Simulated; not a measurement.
MoSe2 (2H layers), cell Mo32Se64, started from the crystal [in the run: it stayed crystalline; mean temperature 861 K (target 880 K)]; MD at a mean temperature of 861 K and a mean pressure of -0.8 GPa, 2.1 ps sampled (in preparation the cell's angles were held), k-points: Γ only, no spin polarisation or spin-orbit coupling.

Prepared at the same level. The cell wasn't fully relaxed to the target pressure: the run's mean is -0.8 GPa. On the run's last frame a denser k-mesh moved the forces by 0.027 eV/Å rms, the static pressure by -0.36 GPa and the free energy by -17 meV/atom, which is about how far such values are converged. Warnings of the run: datasets by core, stress scf threshold loose, symmetry auto disabled.

### Question
Predict the Mo-Se-Mo angle; first peak of g(Se-Se); Se-Mo-Se angle; coordination of Mo (bonds up to Mo-Se 3.30 Å); coordination of Se (bonds up to Mo-Se 3.30 Å) from PBE + D3(BJ), large-core Se.

### Answer

Mo-Se-Mo angle: mean 81°, spread 4°, most frequent near 80°
first peak of g(Se-Se): 3.31 Å, height 4.3
Se-Mo-Se angle: mean 103°, spread 27°, most frequent near 82°
coordination of Mo (bonds up to Mo-Se 3.30 Å): 6.00 (6-fold 100 %)
coordination of Se (bonds up to Mo-Se 3.30 Å): 3.00 (3-fold 100 %)
